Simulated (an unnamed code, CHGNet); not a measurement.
Ca(OH)2 (P-3m1, No. 164): properties by level of theory

```csv
level (code),lattice constant a (Å),c axis length (Å)
CHGNet 0.3.0 (CHGNet),(withheld),4.942
LDA (unnamed code),(withheld),(withheld)
PBE-D4 (unnamed code),3.594,(withheld)
PBE0 (unnamed code),(withheld),(withheld)
```

Q: Complete the blanks.

A: 
- CHGNet 0.3.0 (CHGNet), lattice constant a (Å): 3.616
- LDA (unnamed code), lattice constant a (Å): 3.498
- LDA (unnamed code), c axis length (Å): 4.618
- PBE-D4 (unnamed code), c axis length (Å): 4.832
- PBE0 (unnamed code), lattice constant a (Å): 3.597
- PBE0 (unnamed code), c axis length (Å): 4.974

Caveats: the relaxation could not lower the start's symmetry, so the cell can be a saddle point above a distorted one (CHGNet 0.3.0, LDA, PBE-D4, PBE0). The unnamed code's density-functional and Hartree–Fock values are scalar-relativistic unless marked +SOC, with PAW data made under PBE.

The computed numbers hold no vibrational or temperature effects.
